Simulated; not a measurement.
A periodic cell of K (bcc) whose third vector is tilted, so that it holds one planar fault; atoms relaxed along the normal.

```yaml
crystal:
  lattice:
    - [4.57261, 0.00000, 0.00000]
    - [-6.09682, 11.40610, 0.00000]
    - [0.25403, 0.00000, 19.75595]
  atoms:
    - { symbol: K, position: [0.09325, 0.35714, 0.89286] }
    - { symbol: K, position: [0.24008, 0.71429, 0.82143] }
    - { symbol: K, position: [0.38690, 0.07143, 0.75000] }
    - { symbol: K, position: [0.53373, 0.42857, 0.67857] }
    - { symbol: K, position: [0.68056, 0.78571, 0.60714] }
    - { symbol: K, position: [0.82738, 0.14286, 0.53571] }
    - { symbol: K, position: [0.97421, 0.50000, 0.46429] }
    - { symbol: K, position: [0.12103, 0.85714, 0.39286] }
    - { symbol: K, position: [0.26786, 0.21429, 0.32143] }
    - { symbol: K, position: [0.41468, 0.57143, 0.25000] }
    - { symbol: K, position: [0.56151, 0.92857, 0.17857] }
    - { symbol: K, position: [0.70833, 0.28571, 0.10714] }
    - { symbol: K, position: [0.85516, 0.64286, 0.03571] }
    - { symbol: K, position: [0.94643, 0.00000, 0.96429] }
```

k-points: Γ-centred 10×4×2 mesh; occupations: Fermi-Dirac, 0.10 eV; spin polarisation not allowed. Spin-orbit coupling is left out.

### Question
By how much is the crystal slipped, and what fault energy does PBE give against the unslipped cell?

### Answer
On the {123} plane the upper crystal moved by 1/18 of 1/2<111>, a shift of (0.25, 0.00) Å; the fault energy is 1 mJ/m² at the held height of the stack.
